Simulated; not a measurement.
Take BN in the h-BN type structure (space group P6_3/mmc, No. 194; a = 2.506 Å, c = 6.614 Å; layered, stacked along the Cartesian z axis) as the base. Axes: x lies along a and z along c of the hexagonal cell.

All numbers come from PBE-D3(BJ) (PAW, no SOC).

Perturbation: biaxial strain −1.29 %, plane normal [001], relaxed out of plane (Cartesian); in-plane vectors clamped, the third vector and the atoms free.

How does this affect the ratio −ε⊥/ε∥?

The ratio −ε⊥/ε∥ comes out as -0.16.

Stability against distortions was not tested.
